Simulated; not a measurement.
**ZrSe2, thickness series**

Base system: ZrSe2 in the CdI2 type structure (space group P-3m1, No. 164; layered, stacked along the Cartesian z axis).

```
ZrSe2
1.0
    3.78852     0.00000     0.00000
   -1.89426     3.28095     0.00000
    0.00000     0.00000     6.18210
Zr Se
1 2
Direct
  0.00000   0.00000   0.00000
  0.33333   0.66667   0.25371
  0.66667   0.33333   0.74629
```

Free-standing slabs (3 atom(s) a layer) normal to the stacking axis with 15 Å of vacuum; in-plane cell relaxed.

Computed with r2SCAN+rVV10 (plane waves to 500 eV, PAW, scalar-relativistic without spin-orbit coupling).

| number of layers | band gap (eV) |
|---|---|
| 1 | 0.84 |
| 2 | 0.76 |
| 3 | ? |
| 4 | 0.70 |

### Question
Fit E_g(N) = E_bulk + A N^(−s) with E_bulk = 0.59 eV, fitted as a line in log–log form to the rows shown and predict the withheld row.

### Answer
Least squares on the printed values gives A = 0.25 eV, s = 0.59 (largest residual 0.00 eV); this predicts 0.72 eV, and the run gives 0.72 eV, in agreement.

No phonon test of stability was made.

The program is a first-principles code.
